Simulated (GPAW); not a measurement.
Several settings converged on GaN (P6_3mc, 4 atoms in the cell)

```yaml
crystal:
  lattice:
    - [1.59021, -2.75433, 0.00000]
    - [1.59021, 2.75433, 0.00000]
    - [0.00000, 0.00000, 5.17443]
  atoms:
    - { symbol: Ga, position: [0.66667, 0.33333, 0.50000] }
    - { symbol: Ga, position: [0.33333, 0.66667, 0.00000] }
    - { symbol: N, position: [0.66667, 0.33333, 0.87700] }
    - { symbol: N, position: [0.33333, 0.66667, 0.37700] }
```

Base method: PBEsol, GPAW PAW datasets PBEsol (made by gpaw-setup) (plane waves; GPAW 25.7.0).

Base settings: mode = pw; ecut = 900 eV; xc = PBEsol; kpts = 4 4 2; mesh shift (steps) = 0 0 0; occupations.name = fermi-dirac; occupations.width = 0.02 eV; nbands = -8; convergence.bands = -6; symmetry.symmorphic = false.

The count of work is k-points × plane waves × bands × iterations; it is no time. Core times come from one kind of shared machine, to one figure; runs under 30 s give none.

**The force threshold of a relaxation**

On GaN (P3m1, 4 atoms in the cell): one atom moved by 0.15 angstrom.

In this ladder: convergence.density = 1e-05 e/electron; optimizer = BFGS.

The mesh stays at the base's, so the ladder's end is converged at best in this setting alone.

Only quantities that move along the ladder and can be compared are tabulated; the gap is left out on so coarse a mesh.

| fmax | free energy less the last step's (meV/atom) | largest force left (eV/Å) | relaxation steps | core time / last (rough) |
|---|---|---|---|---|
| 0.2 eV/Å | 0.16 | 0.1355 | 3 | 0.6 |
| 0.1 eV/Å | 0.05 | 0.0847 | 4 | 0.5 |
| 0.05 eV/Å | 0.00 | 0.0231 | 5 | 0.6 |
| 0.03 eV/Å | 0.00 | 0.0231 | 5 | 0.7 |
| 0.02 eV/Å | 0.00 | 0.0049 | 6 | 0.8 |
| 0.01 eV/Å | 0.00 | 0.0049 | 6 | 0.6 |
| 0.005 eV/Å | 0.00 | 0.0049 | 6 | 0.6 |
| 0.002 eV/Å | 0.00 | 0.0020 | 7 | 0.6 |
| 0.001 eV/Å | 0.00 | 0.0009 | 13 | 1 |

Coarsest fmax that holds the largest force left within 0.02 eV/Å of the last step, with all finer ones: 0.02 eV/Å; the step before is off by 0.022 eV/Å.

Coarsest fmax that holds the free energy within 0.1 meV/atom of the last step, with all finer ones: 0.1 eV/Å; the step before is off by 0.16 meV/atom.

**The size of a vacancy's supercell**

On GaN (P6_3mc, 8 atoms in the cell), and larger cells.

Steps: 2 x 1 x 1 supercell, one Ga atom taken out, nothing relaxed; 2 x 2 x 1 supercell, one Ga atom taken out, nothing relaxed; and so on, with the mesh thinned in proportion. The cells are neutral and run without spin polarization. A neutral Ga vacancy in GaN has a magnetic ground state, so the energies below are those of a higher, non-magnetic state.

Only quantities that move along the ladder and can be compared are tabulated.

```tsv
atoms	energy of the cell with the vacancy less the whole one (holds the removed atom on the program's zero: only its change counts) (eV)	count of work / last	core time / last (rough)
8	11.110	0.26	0.3
16	11.122	0.46	0.5
32	11.176	1.0	1
```

Smallest size that holds the energy of the cell with the vacancy less the whole one (holds the removed atom on the program's zero: only its change counts) within 0.02 eV: not settled: the last two steps still differ by 0.053 eV, over half the tolerance, so the ladder does not show it.

On the base run: the starting cell has typed, rounded lattice constants, without a prior relaxation at this level. Its lattice was rescaled by up to half a per cent.
